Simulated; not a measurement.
**By hand: energy of one form of TiO2 over another**

This concerns the energy of one form of TiO2 over another. The value is E(A) − E(B), in meV per atom.

A: TiO2 (Pnma), 12 atoms in the cell; this is a structure built by hand that this text hasn't matched to a measured one; spin state with PBE: run without spin.
```xyz
12
Lattice="0.0000 -3.7759 0.0000 -5.9833 0.0000 0.0000 0.0000 0.0000 -9.0280" Properties=species:S:1:pos:R:3 pbc="T T T"
Ti    -2.9635    -2.8319    -3.2849
Ti    -5.9552    -2.8319    -1.2291
Ti    -3.0198    -0.9440    -5.7431
Ti    -0.0282    -0.9440    -7.7988
O     -4.4780    -2.8319    -2.3375
O     -7.4697    -2.8319    -2.1765
O     -1.5053    -0.9440    -6.6905
O      1.4863    -0.9440    -6.8514
O     -3.1733    -2.8319    -5.2623
O     -6.1649    -2.8319    -8.2796
O     -2.8101    -0.9440    -3.7657
O      0.1816    -0.9440    -0.7483
```

B: TiO2 (rutile, P4₂/mnm), 6 atoms in the cell; spin state with PBE: run without spin. Conventional cell: a = b = 4.6436 Å, c = 2.9637 Å, α = β = γ = 90.00°.

The program with PAW potentials; structures come from PBE relaxations, nuclei static, no net charge. The program runs with its PAW set soft_1. Other levels take these structures. The lattices are those relaxed with PBE, so at other levels the solids can be strained, which adds to the spread. A dispersion term (D3(BJ), or D4 for r2SCAN) was computed beside these levels and is taken off wherever the name lacks it. Space groups of crystals are read within 0.01 Å.

Total energies of the cells in eV, at zero smearing width. They compare only within one column; the weights balance every element.

```
cell              atoms  weight        r2SCAN           LDA
----------------  -----  ------  ------------  ------------
A: TiO2 (Pnma)       12      +1  -14584.47294  -14259.56210
B: TiO2 (rutile)      6      −2   -7292.55066   -7130.27409
```

r2SCAN: (-14584.47294) − 2 × (-7292.55066) = 0.628 eV; dividing by 12 atoms gives 52 meV/atom.

LDA: (-14259.56210) − 2 × (-7130.27409) = 0.986 eV; dividing by 12 atoms gives 82 meV/atom.

What follows from the r2SCAN value: Against the thermal energy at 300 K, k_BT = 25.9 meV, the difference of 52.4 meV per atom is 2.0 k_BT. To turn the order at 1000 K, where k_BT = 86.2 meV, the higher one would need 0.61 k_B per atom more entropy.
